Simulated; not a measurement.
Start of a relaxation of (CdO)6/(ZnS)6 wurtzite (0001) superlattice on CdO (CdO and ZnS held in this type, which need not be the stable form):

```yaml
crystal:
  lattice:
    - [3.66995, 0.00000, 0.00000]
    - [-1.83498, 3.17827, 0.00000]
    - [0.00000, 0.00000, 36.82323]
  atoms:
    - { symbol: Cd, position: [0.33333, 0.66667, 0.00000] }
    - { symbol: O, position: [0.33333, 0.66667, 0.05919] }
    - { symbol: Cd, position: [0.66667, 0.33333, 0.07871] }
    - { symbol: O, position: [0.66667, 0.33333, 0.13790] }
    - { symbol: Cd, position: [0.33333, 0.66667, 0.15741] }
    - { symbol: O, position: [0.33333, 0.66667, 0.21660] }
    - { symbol: Cd, position: [0.66667, 0.33333, 0.23612] }
    - { symbol: O, position: [0.66667, 0.33333, 0.29531] }
    - { symbol: Cd, position: [0.33333, 0.66667, 0.31483] }
    - { symbol: O, position: [0.33333, 0.66667, 0.37402] }
    - { symbol: Cd, position: [0.66667, 0.33333, 0.39354] }
    - { symbol: O, position: [0.66667, 0.33333, 0.45272] }
    - { symbol: Zn, position: [0.33333, 0.66667, 0.47339] }
    - { symbol: S, position: [0.33333, 0.66667, 0.53954] }
    - { symbol: Zn, position: [0.66667, 0.33333, 0.56135] }
    - { symbol: S, position: [0.66667, 0.33333, 0.62750] }
    - { symbol: Zn, position: [0.33333, 0.66667, 0.64931] }
    - { symbol: S, position: [0.33333, 0.66667, 0.71545] }
    - { symbol: Zn, position: [0.66667, 0.33333, 0.73727] }
    - { symbol: S, position: [0.66667, 0.33333, 0.80341] }
    - { symbol: Zn, position: [0.33333, 0.66667, 0.82523] }
    - { symbol: S, position: [0.33333, 0.66667, 0.89137] }
    - { symbol: Zn, position: [0.66667, 0.33333, 0.91319] }
    - { symbol: S, position: [0.66667, 0.33333, 0.97933] }
```

The numbers are results of PBE (plane waves to 420 eV, PAW), not measurements. Spin–orbit coupling is left out. Its k-point mesh 12×12×1, Fermi–Dirac width 0.01 eV.

Held fixed: cell quantities a, b, angles; free forces relaxed under 0.02 eV/Å.

### Question
What does it relax into, and how much energy is released?

### Answer
The energy falls by 1.199 eV, and the end has space group P3m1, which the start had and the run cannot lower.

```yaml
crystal:
  lattice:
    - [3.66995, 0.00000, 0.00000]
    - [-1.83498, 3.17827, 0.00000]
    - [0.00000, 0.00000, 37.08796]
  atoms:
    - { symbol: Cd, position: [0.33333, 0.66667, 0.00539] }
    - { symbol: O, position: [0.33333, 0.66667, 0.06417] }
    - { symbol: Cd, position: [0.66667, 0.33333, 0.08421] }
    - { symbol: O, position: [0.66667, 0.33333, 0.14357] }
    - { symbol: Cd, position: [0.33333, 0.66667, 0.16282] }
    - { symbol: O, position: [0.33333, 0.66667, 0.22253] }
    - { symbol: Cd, position: [0.66667, 0.33333, 0.24124] }
    - { symbol: O, position: [0.66667, 0.33333, 0.30119] }
    - { symbol: Cd, position: [0.33333, 0.66667, 0.31952] }
    - { symbol: O, position: [0.33333, 0.66667, 0.37963] }
    - { symbol: Cd, position: [0.66667, 0.33333, 0.39774] }
    - { symbol: O, position: [0.66667, 0.33333, 0.45818] }
    - { symbol: Zn, position: [0.33333, 0.66667, 0.47076] }
    - { symbol: S, position: [0.33333, 0.66667, 0.53450] }
    - { symbol: Zn, position: [0.66667, 0.33333, 0.55827] }
    - { symbol: S, position: [0.66667, 0.33333, 0.62167] }
    - { symbol: Zn, position: [0.33333, 0.66667, 0.64581] }
    - { symbol: S, position: [0.33333, 0.66667, 0.70901] }
    - { symbol: Zn, position: [0.66667, 0.33333, 0.73321] }
    - { symbol: S, position: [0.66667, 0.33333, 0.79635] }
    - { symbol: Zn, position: [0.33333, 0.66667, 0.82061] }
    - { symbol: S, position: [0.33333, 0.66667, 0.88369] }
    - { symbol: Zn, position: [0.66667, 0.33333, 0.90801] }
    - { symbol: S, position: [0.66667, 0.33333, 0.97059] }
```
